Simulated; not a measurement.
Take CsPbCl₃ in the cubic perovskite structure (space group Pm-3m, No. 221) as the base.

```yaml
crystal:
  lattice:
    - [5.73561, 0.00000, 0.00000]
    - [0.00000, 5.73561, 0.00000]
    - [0.00000, 0.00000, 5.73561]
  atoms:
    - { symbol: Cs, position: [0.00000, 0.00000, 0.00000] }
    - { symbol: Pb, position: [0.50000, 0.50000, 0.50000] }
    - { symbol: Cl, position: [0.50000, 0.00000, 0.50000] }
    - { symbol: Cl, position: [0.00000, 0.50000, 0.50000] }
    - { symbol: Cl, position: [0.50000, 0.50000, 0.00000] }
```

Cartesian axes are those of the cell as printed.

Computed with plane-wave PAW DFT at the PBE level (unnamed code 420 eV), without spin-orbit coupling.

Base values:

The hole mass is 0.22 mₑ (at R) and the band gap is 2.21 eV.

Perturbation: biaxial strain +1.20 %, plane normal [001], relaxed out of plane (Cartesian); in-plane vectors clamped, the third vector and the atoms free.

Q: Predict the new ratio −ε⊥/ε∥.

A: The ratio −ε⊥/ε∥ comes out as 0.32.

Q: How does this affect the hole mass?

A: The hole mass changes from 0.22 mₑ (at R) to 0.21 mₑ out of plane, 0.24 mₑ in plane (at R).

Q: What happens to the band gap?

A: The band gap goes up by 0.03 eV, from 2.21 eV to 2.24 eV.

Q: What happens to the energy relative to the base?

A: The energy goes up by 1.8 meV/atom.

Spin-orbit coupling, missing from the scalar runs, can matter with Pb. Effective masses come from finite differences of ±0.01 Å⁻¹. Stability against distortions was not tested. Many cubic perovskites are stable only at high temperature; tilts and polar distortions were not tested. This is not the structure that CsPbCl3 has at room temperature and ambient pressure.
